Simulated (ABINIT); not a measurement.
Checking a run of ABINIT on CaAu5 (F-43m, 6 atoms in the cell). The aim is a self-consistent single point with DFT, LDA (PW92), plane waves, norm-conserving pseudopotentials (PseudoDojo nc-sr-04 LDA standard).

Cell that was meant: a = 5.4780 Å, b = 5.4780 Å, c = 5.4780 Å, α = 60.00°, β = 60.00°, γ = 60.00°.

Part of the input:

```
         5.4898906078    5.4898906078    9.1498176797
         5.4898906078    9.1498176797    5.4898906078
ecut 38 Ha
boxcutmin 1
ixc 7
occopt 7
tsmear 0.136 eV
```

Output, abridged:

```
 Symmetries : space group F-4 3 m (#216); Bravais cF (face-center cubic)

 -outvars: echo values of preprocessed input variables --------
   [... lines left out ...]
  Your starting geometry might be crazy.
  See https://wiki.abinit.org/doku.php?id=howto:troubleshooting#incorrect_initial_geometry .

12 -1012 3 -1 1324                            pspcod,pspxc,lmax,lloc,mmax
     nproj     2     2     2     1

12 -1012 2 -1 1724                            pspcod,pspxc,lmax,lloc,mmax
     nproj     2     2     2     0

   1.82473408E+04                                ecore*ucvol(ha*bohr**3)

_setup2: Arith. and geom. avg. npw (full set) are    8780.766    8780.733
--- !BeginCycle
solver: {iscf: 7, nstep: 50, nline: 4, wfoptalg: 0, }
tolerances: {tolvrs: 1.00E-11, }
...

     iter   Etot(hartree)      deltaE(h)  residm     vres2
 ETOT  1  -775.60462993246    -7.756E+02 1.474E-01 4.185E+02
 ETOT  2  -776.19248520069    -5.879E-01 2.573E-02 3.336E+02
 ETOT  3  -776.52427614784    -3.318E-01 9.751E-03 6.988E+00
 ETOT  4  -776.52672524592    -2.449E-03 4.187E-03 2.661E+00
 ETOT  5  -776.52756505808    -8.398E-04 1.136E-03 9.486E-01
   [... 3 lines left out ...]
 ETOT  9  -776.52811943952    -2.268E-08 1.772E-04 8.163E-07
 ETOT 10  -776.52811943996    -4.363E-10 4.413E-04 1.860E-09
 ETOT 11  -776.52811943995     5.457E-12 1.440E-04 1.138E-10
 ETOT 12  -776.52811943996    -3.411E-12 3.290E-04 3.753E-13
 At SCF step   12       vres2   =  3.75E-13 < tolvrs=  1.00E-11 =>converged.

 Cartesian components of stress tensor (hartree/bohr^3)
  sigma(1 1)=  2.01453291E-04  sigma(3 2)=  0.00000000E+00
  sigma(2 2)=  2.01453291E-04  sigma(3 1)=  0.00000000E+00
  sigma(3 3)=  2.01453291E-04  sigma(2 1)=  0.00000000E+00

 ----iterations are completed or convergence reached----

 reduced coordinates (array xred) for    6 atoms
       0.250000000000      0.250000000000      0.250000000000
       0.000000000000      0.000000000000      0.000000000000
       0.624999999455      0.624999999455      0.624999999455
       0.125000001636      0.624999999455      0.624999999455
       0.624999999455      0.624999999455      0.125000001636
   [... lines left out ...]
 Fermi (or HOMO) energy (hartree) =   0.39895   Average Vxc (hartree)=  -0.46818
total_energy        : -7.76528119439957E+02
   [... lines left out ...]
total_energy_eV     : -2.11304047361646E+04
band_energy         : -7.76774012858516E+01
...

-Cartesian components of stress tensor (GPa)         [Pressure= -5.9270E+00 GPa]
- sigma(1 1)=  5.92695946E+00  sigma(3 2)=  0.00000000E+00
- sigma(2 2)=  5.92695946E+00  sigma(3 1)=  0.00000000E+00
- sigma(3 3)=  5.92695946E+00  sigma(2 1)=  0.00000000E+00

 Calculation completed.
```

### Question
Is anything amiss in this input, and did it matter?

### Answer
The run is not sound. The fault is a density cutoff or grid that is too coarse. The charge density holds wave vectors up to twice those of the orbitals (four times the energy cutoff), and augmentation charges need more still. To fix it, restore the density cutoff. The run converged in 12 iterations without an error; against the sound input the free energy falls by 6.2 meV/atom, the pressure goes from -5.49 to -5.93 GPa and the largest force stays at 0.091 eV/Å.

An input that runs soundly differs in these lines (not the only fix; some lines may just follow from the change or write a value another way):
```diff
-boxcutmin 1
```

With that input, the run converged in 12 iterations: free energy E − TS -21130.37 eV; Fermi level (on the code's own zero) 10.86 eV; pressure -5.49 GPa; largest force (vector length) 0.091 eV/Å (DFT, LDA (PW92), plane waves, norm-conserving pseudopotentials (PseudoDojo nc-sr-04 LDA standard)).

On the sound input: the starting cell comes from a database of published, mostly measured structures (it also holds non-ambient and calculated ones), without a prior relaxation at this level. With a pressure of about -5 GPa the cell is away from its equilibrium volume at this level.
